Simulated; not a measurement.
## (GaAs)7/(InAs)7 zinc blende (110) superlattice on InP

A (110) superlattice of 7 layers of GaAs and 7 of InAs (both in the zinc blende type), in-plane lattice that of InP; the cell holds Ga7As14In7. Offsets are the edge of InAs less that of GaAs.

Methods: PBE (plane waves to 420 eV, PAW); HSE06 (plane waves to 420 eV, PAW); HSE06 with spin-orbit coupling (plane waves to 420 eV, PAW). Geometries and values that name no level are of the first. Values not marked SOC have no spin–orbit coupling; PBE gaps are too small against experiment. Its k-point mesh 7×5×1, Fermi–Dirac width 0.01 eV. HSE06 ran on meshes of its own (4×3×1, 5×4×5, 4×3×4); its edges and gaps are taken over the mesh and over extra points off it, mostly where PBE has its edges.

- period = 29.71 Å
- in-plane lattice vector = 4.215 Å
- strain of bulk GaAs held on this lattice, in plane and along the normal = +3.74 and +3.66 %, then -1.51 %
- strain of bulk InAs held on this lattice, in plane and along the normal = -3.66 and -3.74 %, then +2.90 %
- PBE gap of the superlattice over the mesh and listed points off it = under 0.05 eV
- HSE06 gap of the superlattice over the mesh and listed points off it = 0.22 eV
- HSE06+SOC gap of the superlattice over the mesh and listed points off it = 0.16 eV
- valence offset with the HSE06 line-up = +0.13 eV
- conduction offset with the HSE06 line-up = +0.05 eV
- valence offset (HSE06+SOC) = +0.16 eV
- conduction offset (HSE06+SOC) = +0.07 eV

```
CELL_PARAMETERS angstrom
      4.21475     0.00000     0.00000
      0.00000     5.95575     0.00000
      0.00000     0.00000    29.71047
ATOMIC_POSITIONS crystal
  Ga 0.00000 0.99592 0.99982
  As 0.50000 0.23216 0.00044
  Ga 0.50000 0.49180 0.06659
  As 0.00000 0.73445 0.06610
  Ga 0.00000 0.99132 0.13346
  As 0.50000 0.23568 0.13366
  Ga 0.50000 0.49117 0.20088
  As 0.00000 0.73571 0.20088
  Ga 0.00000 0.99132 0.26829
  As 0.50000 0.23568 0.26809
  Ga 0.50000 0.49180 0.33517
  As 0.00000 0.73445 0.33566
  Ga 0.00000 0.99592 0.40194
  As 0.50000 0.23216 0.40131
  In 0.50000 0.50136 0.47315
  As 0.00000 0.76872 0.47244
  In 0.00000 0.00482 0.54869
  As 0.50000 0.26866 0.54963
  In 0.50000 0.50581 0.62523
  As 0.00000 0.76881 0.62491
  In 0.00000 0.00577 0.70088
  As 0.50000 0.26837 0.70088
  In 0.50000 0.50581 0.77653
  As 0.00000 0.76881 0.77685
  In 0.00000 0.00482 0.85306
  As 0.50000 0.26866 0.85212
  In 0.50000 0.50136 0.92860
  As 0.00000 0.76872 0.92931
```
